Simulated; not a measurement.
# A computed series for Cu3N: pressure series

Start from Cu$_{3}$N (space group Pm-3m, No. 221; a = 3.721 Å).

Cell and atoms are relaxed at each pressure.

Method: LDA (plane waves to 420 eV, PAW, spin-orbit coupling left out).

Notes on the quantities. enthalpy: H = E + PV relative to the base's energy.

```csv
change,enthalpy,density,shortest interatomic distance
base,–,6.60 g/cm³,3.516 bohr
pressure −2 GPa,-0.16 eV/atom,___,3.532 bohr
pressure −1 GPa,-0.08 eV/atom,6.55 g/cm³,3.524 bohr
pressure 0.9 GPa,+0.07 eV/atom,6.64 g/cm³,3.509 bohr
pressure 2.1 GPa,+0.17 eV/atom,6.69 g/cm³,___
pressure 4.5 GPa,+0.36 eV/atom,6.79 g/cm³,3.483 bohr
pressure 9 GPa,+0.70 eV/atom,6.96 g/cm³,3.454 bohr
pressure 15 GPa,+1.15 eV/atom,7.17 g/cm³,___
pressure 22.5 GPa,+1.70 eV/atom,7.41 g/cm³,3.383 bohr
pressure 30 GPa,+2.23 eV/atom,7.62 g/cm³,3.350 bohr
```

Q: Complete the table.

A: 
- pressure −2 GPa, density: 6.51 g/cm³
- pressure 2.1 GPa, shortest interatomic distance: 3.500 bohr
- pressure 15 GPa, shortest interatomic distance: 3.420 bohr

Load acts through the strain it causes; cell and atoms are relaxed under it. Whether these cells are dynamically stable was not tested. Competing high-pressure phases were not computed. The final runs are not spin-polarised.

The program is a quantum-chemistry and plane-wave code.
